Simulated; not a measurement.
An unnamed-code run: SiO2; LDA (unnamed code; PAW; 420 eV plane waves; no SOC).

Input:

Unnamed-code input:
```yaml
crystal:
  lattice:
    - [4.8658486656, 0, 0]
    - [-2.4329243328, 4.2139485553, 0]
    - [0, 0, 5.3652244756]
  atoms:
    - { symbol: Si, position: [0, 0.4647529318, 0.3333333333] }
    - { symbol: Si, position: [0.5352470682, 0.5352470682, 0] }
    - { symbol: Si, position: [0.4647529318, 0, 0.6666666667] }
    - { symbol: O, position: [0.2761122948, 0.4111423559, 0.2211883266] }
    - { symbol: O, position: [0.5888576441, 0.8649699389, 0.8878549932] }
    - { symbol: O, position: [0.7238877052, 0.1350300611, 0.4454783401] }
    - { symbol: O, position: [0.8649699389, 0.5888576441, 0.1121450068] }
    - { symbol: O, position: [0.4111423559, 0.2761122948, 0.7788116734] }
    - { symbol: O, position: [0.1350300611, 0.7238877052, 0.5545216599] }
basis: { ecutwfc: 420, ecutrho_ratio: 4, xc_grid: 2, fft_grid_basis: typed }
kpoints: { mp_grid: { grid: [8, 8, 6] } }
hamiltonian:
  xc: lda
  dispersion: none
  pseudopotentials: { kind: paw }
scf: { occupations: { method: fermi_dirac, width: 0.05 }, convergence: { dr2_threshold: 0.0000000009 } }
output: { forces: true, stress: true }
checkpoint: { write: state.ck, write_every: 1000 }
```

Output:

```
WARN dft: RAYON_NUM_THREADS=1 ignored (pool sized by the plan → 1); use --threads N
Pseudopotentials: kind: paw
Pseudopotential: Si, paw, valence charge 4
Pseudopotential: O, paw, valence charge 6
Functional definition: SPW92
Crystal: 9 atoms, lattice volume = 110.011 Å³
Basis set: ecut = 420 eV, 2135 PW (Γ), exchange–correlation on 72×72×72 points (8 copies of the dense FFT grid, shifted against one another)
Bands: 33, of which v1, the nominal top of the filled ones, is band 24 counted from 1 (23 counted from 0)
Symmetry: 6 space group operations
Space group: P3221 (ITA 154), of the structure as read, at distance tolerance 4.8e-5 Å
k-points: 50 of 384 (time reversal used)
PAW frozen core: Si, regenerated for the run's functional, and the local potential with it
PAW frozen core: O, regenerated for the run's functional, and the local potential with it
Initial density: superposition of atomic densities (neutral atoms: chi_scale 0, normalization atom), corrected by the library's trained network
Initial wavefunctions: pseudopotential atomic-orbital guess
Eigensolver: davidson
Functional: x = slater, c = lda
SCF iter   1: F=—  HF=-5168.216765 eV  |F-HF|=—  |Δ(HF+E_count)|=         —  Δρ=1.40e-2  dr2=1.92e-1  ethr=1.77e-3  ⟨swp⟩=6.9  Hψ=9021  notcnv=0  defer=34
all-band conjugate gradients solve this SCF's bands
preconditioner: auto → Resta (q_TF=auto, 2.376 Å⁻¹)
SCF iter   2: F=—  HF=-5168.162508 eV  |F-HF|=—  |Δ(HF+E_count)|=   5.43e-2  Δρ=3.66e-3  dr2=5.54e-3  ethr=4.00e-4  ⟨swp⟩=2.2  Hψ=3209  notcnv=0  defer=147
SCF iter   3: F=—  HF=-5168.161153 eV  |F-HF|=—  |Δ(HF+E_count)|=   1.35e-3  Δρ=1.75e-3  dr2=2.03e-3  ethr=1.15e-5  ⟨swp⟩=1.8  Hψ=1719  notcnv=0  defer=147
SCF iter   4: F=—  HF=-5168.160621 eV  |F-HF|=—  |Δ(HF+E_count)|=   5.32e-4  Δρ=1.46e-4  dr2=3.04e-5  ethr=4.23e-6  ⟨swp⟩=2.0  Hψ=2403  notcnv=0  defer=147
SCF iter   5: F=—  HF=-5168.160636 eV  |F-HF|=—  |Δ(HF+E_count)|=   1.45e-5  Δρ=2.52e-5  dr2=5.58e-7  ethr=6.33e-8  ⟨swp⟩=2.1  Hψ=2706  notcnv=0  defer=147
SCF iter   6: F=—  HF=-5168.160636 eV  |F-HF|=—  |Δ(HF+E_count)|=   6.01e-7  Δρ=4.81e-6  dr2=2.43e-8  ethr=1.16e-9  ⟨swp⟩=3.0  Hψ=2810  notcnv=0  defer=147
SCF iter   7: F=—  HF=-5168.160636 eV  |F-HF|=—  |Δ(HF+E_count)|=   2.55e-8  Δρ=9.45e-7  dr2=1.11e-9  ethr=5.06e-11  ⟨swp⟩=2.5  Hψ=1985  notcnv=0  defer=147
SCF iter   8: F=-5168.160636 eV  HF=-5168.160636 eV  |F-HF|=1.27e-11  |Δ(HF+E_count)|=  9.37e-10  Δρ=1.75e-7  dr2=2.78e-11  ethr=1.87e-12  ⟨swp⟩=4.0  Hψ=5149  notcnv=0
SCF 1 converged in 8 iterations: F = -5168.160636 eV  dr2 = 2.78e-11
SCF converged after 8 iterations
Free energy (F): -5168.160636 eV
Harris-Foulkes:  -5168.160636 eV  (|F-HF|=1.27e-11)
Internal energy: -5168.160636 eV  (E = F + TS)
E sigma→0 (E₀):  -5168.160636 eV
Fermi energy:    5.481414 eV
--- Per-component energies (eV) ---
  E_band       = -205.870601
  E_kinetic    = 1202.390151
  E_local      = -2881.744272  (includes V_loc(G=0)·N_el)
  E_nonlocal   = 376.821147
  E_hartree    = 1020.378725
  E_xc         = -602.917190
  E_vxc        = -705.620934  (∫ρ·V_xc dr)
  E_paw        = -2349.119055  (= ΣΔE_a)
  E_vpaw       = -238.490161  (= ΣTr[D̂ρ^β])
  E_aug_tail   = 0.015938  (compensation charges beyond the density's cutoff)
  E_ewald      = -1934.820600
  E_core_change = 0.834521  (= ΣΔE_core)
  E_smearing   = -0.000000  (= −TS)
  E_closure    = -0.000000  (closes the sum)
  Σ components = -5168.160636   (vs F -5168.160636, Δ=0.00e0)
  [band-id]    e_kinetic+e_local+e_nonlocal+2·e_hartree+e_vxc+e_vpaw+e_augmentation_tail = -205.870683   (vs E_band -205.870601, Δ=-8.15e-5)
--- Forces (eV/Å), atoms counted from 1 ---
  atom   1  Si    -0.00029569     0.00051214    -0.00000000
  atom   2  Si    -0.00029569    -0.00051214     0.00000000
  atom   3  Si     0.00059137    -0.00000000     0.00000000
  atom   4  O      0.00052286     0.00009502    -0.00033854
  atom   5  O     -0.00034372     0.00040530    -0.00033854
  atom   6  O     -0.00034372    -0.00040530     0.00033854
  atom   7  O      0.00052286    -0.00009502     0.00033854
  atom   8  O     -0.00017914     0.00050032     0.00033854
  atom   9  O     -0.00017914    -0.00050032    -0.00033854
  max |Σ_I F_I| component: 6.25e-17 eV/Å
--- Stress (GPa, compression-positive) ---
       -0.000676       0.000000       0.000000
        0.000000      -0.000676       0.000000
        0.000000       0.000000      -0.005542
  P = ⅓ Tr σ = -0.0023 GPa (-0.023 kbar)
  The stress holds the Pulay correction. Without it, at fixed plane waves, as pw.x and ABINIT print it: P = -0.8634 GPa
  The stress includes an estimate of the error left by incomplete SCF convergence (largest component 0.0000 GPa).
--- Band table ---
  band table: none
```

No phonon test of stability was made. The cell is SiO2 (space group P3_221, No. 154).
